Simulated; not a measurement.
Take MgS in the rock salt structure (space group Fm-3m, No. 225; a = 5.2030 Å) as the base. Axes: x, y, z lie along the cube axes.

Structures relaxed with r2SCAN (PAW, no SOC).

Base:

Simulated powder pattern, Mo Kα, λ = 0.71073 Å (kinematic, ideal powder, no thermal factors, no anomalous dispersion; the 8 strongest lines at most, above 2 %, up to 2θ = 40°):

```
2θ (°)  I/Imax (%)    hkl
------  ----------  -----
13.59          3.6  (111)
15.70          100  (200)
22.28           72  (220)
27.37           25  (222)
31.71           12  (400)
35.57           32  (420)
39.10           23  (422)
```

After one change:

Simulated powder pattern, Mo Kα, λ = 0.71073 Å (kinematic, ideal powder, no thermal factors, no anomalous dispersion; the 8 strongest lines at most, above 2 %, up to 2θ = 40°):

```csv
2θ (°),I/Imax (%)
15.84,100
22.28,37
22.66,35
27.77,19
31.99,12
35.64,16
36.13,15
39.56,11
```

Task: Name the change that was made.
(A) biaxial strain −1.67 %, plane normal [111], relaxed out of plane
(B) biaxial strain −2.50 %, plane normal [111], relaxed out of plane
(C) biaxial strain −1.25 %, plane normal [111], relaxed out of plane
(D) biaxial strain −0.42 %, plane normal [111], relaxed out of plane

Result: A, biaxial strain −1.67 %, plane normal [111], relaxed out of plane. Its volume per atom is 17.17 Å³ against 17.61 Å³, and its space group is R-3m (No. 166).

Whether these cells are dynamically stable was not tested.
